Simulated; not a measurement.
## How the smallest direct gap on the k points sampled of KPbI3 (model structure, from the cubic perovskite type, Pm-3m, No. 221) moves with the method

No measured value is used here.

| level (code) | value (eV) |
|---|---|
| LDA | 1.15 |
| PBE | 1.24 |
| PBE+SOC | 0.01 |
| PBEsol | 1.17 |
| PBEsol+SOC | 0.08 |
| HSE06 | ___ |
| HSE06+SOC | ___ |
| PBE0 | 2.30 |

Fill in the missing entries.


- HSE06, value (eV): 1.71
- HSE06+SOC, value (eV): 0.34

Computed values are for a static lattice. Levels without +SOC have no spin–orbit coupling; where heavier elements are present it shifts gaps, mostly down, and can invert bands. That PBEsol+SOC gives a larger gap than PBE+SOC, while PBEsol gives a smaller one than PBE, suggests that the bands are inverted at PBEsol+SOC: its 0.08 eV is then the size of an inverted gap, not an ordinary one. Values are at the PBEsol cell. Cutoffs and k meshes differ between the levels. The program's density-functional and Hartree–Fock values are scalar-relativistic unless marked +SOC, with PAW data made under PBE.

A model structure was made by putting elements into a prototype or built by hand; it is no filed structure, need not be a known phase, and can be a saddle point held by its symmetry.
